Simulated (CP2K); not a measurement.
# A short convergence ladder for C (P3m1, 4 atoms in the cell)

```
C
1.0
    2.46738     0.00000     0.00000
   -1.23369     2.13681     0.00000
    0.00000     0.00000     6.73013
C
4
Direct
  0.00000   0.00000   0.25743
  0.00000   0.00000   0.75000
  0.33333   0.66667   0.25000
  0.66667   0.33333   0.75000
```

Base method: PBEsol, GPW, DZVP-MOLOPT-SR-GTH basis, GTH-PBE potentials (GTH_POTENTIALS) in CP2K.

Base settings: CUTOFF = 400 Ry; REL_CUTOFF = 50 Ry; SMEAR/METHOD = GAUSSIAN; SIGMA = 0.1 eV; KPOINTS/SCHEME = MONKHORST-PACK 7 7 3; XC_FUNCTIONAL = PBE:PBESOL; C/BASIS_SET = DZVP-MOLOPT-SR-GTH-q4; C/POTENTIAL = GTH-PBE-q4; METHOD = GPW; EPS_DEFAULT = 1e-10.

**The width of Gaussian smearing**

The mesh stays at the base's, so the ladder's end is converged at best in this setting alone.

The crystal is graphite, a semimetal whose bands meet near the Fermi level along the zone edge through K. The 7 × 7 × 3 mesh has no point on that edge, so it sees a gap, and narrow widths change nothing. The flat end of the ladder thus doesn't show that the mesh is fine enough.

Only the two energies are tabulated.

```csv
SIGMA,free energy less the last step's (meV/atom),energy extrapolated to zero width less the last step's (meV/atom)
1 eV,-2.59,4.64
0.5 eV,-0.01,0.04
0.2 eV,0.00,0.00
0.02 eV,0.00,0.00
```

Widest SIGMA that holds the free energy within 0.5 meV/atom of the last step, with all finer ones: 0.5 eV; the step before is off by 2.6 meV/atom.

Widest SIGMA that holds the energy extrapolated to zero width within 2 meV/atom of the last step, with all finer ones: 0.5 eV; the step before is off by 4.6 meV/atom.

On the base run: the starting cell has typed, rounded lattice constants, without a prior relaxation at this level. Its lattice was rescaled by up to half a per cent. One atom was moved a little off its site on purpose. Values carry the incompleteness of an atom-centred basis. The potentials were made for another functional than the one used.
